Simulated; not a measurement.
By hand: formation energy of Mg2Sn (Fm-3m) from the elements

We look at the formation energy of Mg2Sn (Fm-3m) from the elements. Reaction: 2 Mg (hcp) + Sn (white tin) → Mg2Sn (Fm-3m). Negative: the products are lower in energy. The value is per atom of the solid.

Mg2Sn (Fm-3m), 3 atoms in the cell. Conventional cell: a = 6.8177 Å, b = 6.8177 Å, c = 6.8177 Å, α = 90.00°, β = 90.00°, γ = 90.00°.

Method: PAW, neutral cells at 0 K with nuclei at rest, on structures from PBE. The program runs with its PAW set soft_1. Other levels take these structures. The lattices are those relaxed with PBE, so at other levels the solids can be strained, which adds to the spread. A dispersion term (D3(BJ), or D4 for r2SCAN) was computed beside these levels and is taken off wherever the name lacks it. Space groups of crystals are read within 0.01 Å. Spin-orbit coupling is left out.

Total energies of the cells in eV, at zero smearing width. They compare only within one column; the weights balance every element.

```tsv
cell	atoms	weight	PBE	PBE+D3(BJ)
Mg (hcp)	2	−2	-3847.60560	-3848.17241
Sn (white tin)	2	−1	-12048.49725	-12049.24138
Mg2Sn (Fm-3m)	3	+2	-9872.46718	-9873.32939
```

PBE: − 2 × (-3847.60560) − (-12048.49725) + 2 × (-9872.46718) = -1.226 eV; dividing by 6 atoms gives -0.20 eV/atom.

PBE+D3(BJ): − 2 × (-3848.17241) − (-12049.24138) + 2 × (-9873.32939) = -1.073 eV; dividing by 6 atoms gives -0.18 eV/atom.

What follows from the PBE value: A formula unit of Mg2Sn has 3 atoms, so it forms with -0.2043 × 3 = -0.613 eV, or -59.1 kJ/mol at 96.485 kJ/mol per eV.
